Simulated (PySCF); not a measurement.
PySCF 2.14.0, HF/def2-svp, df: Cc1cc(-c2ccco2)sc1-c1cc2sccc2s1, 29 atoms. The geometry is a generated start, not checked to be a minimum at this level.

```
Property                       Value
-------------------  ---------------
task                          energy
method                            hf
basis                       def2-svp
two-electron scheme  density fitting
mf.init_guess        minao (default)
mf.DIIS              CDIIS (default)
mf.diis_space            8 (default)
mf.conv_tol          1e-09 (default)
basis functions                  328
```

On 4 threads, 1 BLAS thread. Build: conda-forge: OpenMP (GNU), OpenBLAS with its own threads, libcint, Libxc. Single runs; times are not shown.

Values of mol.max_memory tried: 8000 MB, 4000 MB, 2000 MB, 1000 MB, 500 MB, 300 MB, 200 MB.

Q: Which of these memory settings still run, and by which path?

A: It runs down to 200 MB, the lowest tried, with the same result. At 8000 MB: fitted integrals in memory. From 500 MB down: fitted integrals in a file.

```csv
mol.max_memory,path,peak memory
8000 MB,fitted integrals in memory,1.6 GiB
4000 MB,fitted integrals in memory,1.6 GiB
2000 MB,fitted integrals in memory,1.2 GiB
1000 MB,fitted integrals in memory,0.91 GiB
500 MB,fitted integrals in a file,0.34 GiB
300 MB,fitted integrals in a file,0.25 GiB
200 MB,fitted integrals in a file,0.21 GiB
```

Peak memory is the kernel's count for the largest process, libraries included and scratch files not. The peak passes the setting at 200 MB: it is no hard cap.
